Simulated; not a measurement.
Base system: CuRhO2 (space group R-3m, No. 166; a = 3.071 Å, c = 16.915 Å (hexagonal axes)). Axes: x lies along a and z along c of the hexagonal cell.

The change: compressive biaxial strain of 1.08 % in the plane normal to [001], as in epitaxy on a mismatched substrate; the out-of-plane cell vector and the atoms relax.

Levels (PAW): PBEsol (420 eV, spin-orbit coupling left out); HSE06 (420 eV, no spin-orbit coupling).

The geometry is relaxed with PBEsol.

```
Property          Result
---------------  -------
PBEsol band gap  0.66 eV
```

With HSE06 at the same geometry, the band gap rises by 1.66 eV to 2.32 eV.

Single points use the geometry relaxed with PBEsol. HSE06 gaps are upper bounds (no full band path). Whether these cells are dynamically stable was not tested. No Hubbard U is applied. All final runs are without spin polarisation.
